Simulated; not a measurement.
BP, point defects

Take an 8-atom supercell of BP in the zinc blende structure (space group F-43m, No. 216; a = 4.520 Å) at its relaxed geometry as the base.

One neutral defect a cell, atoms relaxed at fixed cell.

Calculations: PBEsol, scalar-relativistic without spin-orbit coupling, earlier PAW set.

| change | largest displacement of a host atom from its site in the perfect cell | pressure |
|---|---|---|
| perfect supercell | – | 0.0 GPa |
| P interstitial (started 1.96 Å from the nearest host atom) | ? | ? |
| Li interstitial (started 1.96 Å from the nearest host atom), symmetric start | 0.09 Å | 12.5 GPa |
| P vacancy, symmetric start | 0.13 Å | -2.6 GPa |
| B vacancy, symmetric start | 0.00 Å | -4.0 GPa |
| P on a B site (antisite) | 0.18 Å | 17.1 GPa |

### Question
Some entries are withheld; estimate them.

### Answer

- P interstitial (started 1.96 Å from the nearest host atom), largest displacement of a host atom from its site in the perfect cell: 1.13 Å
- P interstitial (started 1.96 Å from the nearest host atom), pressure: 30.8 GPa

Perfect BP is non-magnetic; other spin states of the defect cells were not ruled out. The cell is small, so the values are those of an ordered compound at a high defect concentration; dilute-limit values will differ. The mesh was chosen for an insulator and is coarse for the gapless case. Defects with a symmetric start kept the site's symmetry and may sit on a saddle; the others started slightly shaken. Starting moments died away, wholly or in part, for P interstitial (started 1.96 Å from the nearest host atom), Li interstitial (started 1.96 Å from the nearest host atom), P vacancy and P on a B site (antisite); another magnetic solution may exist.
